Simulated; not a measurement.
# V_Cu+Os_Cu (fcc Cu host)

Calculation: PBE, PAW (plane waves to 420 eV). Cell and caveats: 32-site cell; 6×6×6 shifted k-points; start: the Cu site; Cu 2.57 Å away; no Hubbard U; finite-size errors of tenths of an eV; the relaxation kept the symmetry of the starting site; relaxed from one start, so a lower configuration may exist.

Neighbours after relaxation, in Å: of the emptied site: Os 2.52, Cu 2.52, Cu 2.52, Cu 2.54, Cu 2.54, Cu 2.54, Cu 2.54, Cu 2.54 (the shell may go on); of the Os atom: Cu 2.55, Cu 2.55, Cu 2.55, Cu 2.55, Cu 2.58, Cu 2.58, Cu 2.59, Cu 2.60 (the shell may go on).

Formation energies E_f are those of the neutral cell. Chemical conditions: host crystal and elements as references (Δμ(Cu) = 0.00 eV, Δμ(Os) = 0.00 eV; Os taken from its element, since no compound that bounds it was computed at this level; only phases computed here count, gases as isolated molecules at 0 K). Reference phases: Cu: fcc Cu, Os: hcp Os.

The name describes the start; the neighbours show where the atoms ended.

```tsv
charge	moment (μB)	point group	largest move off a lattice site (Å)	E_f, host crystal and elements as references (eV)
0	not spin-polarised	C2v	0.04	2.75
```

Point groups are those of the whole cell at tolerances of 0.03 and 0.1 Å ("near" where only the looser one holds); none is given for unsettled states.

All states together cost about 70 core-minutes (a rough figure).
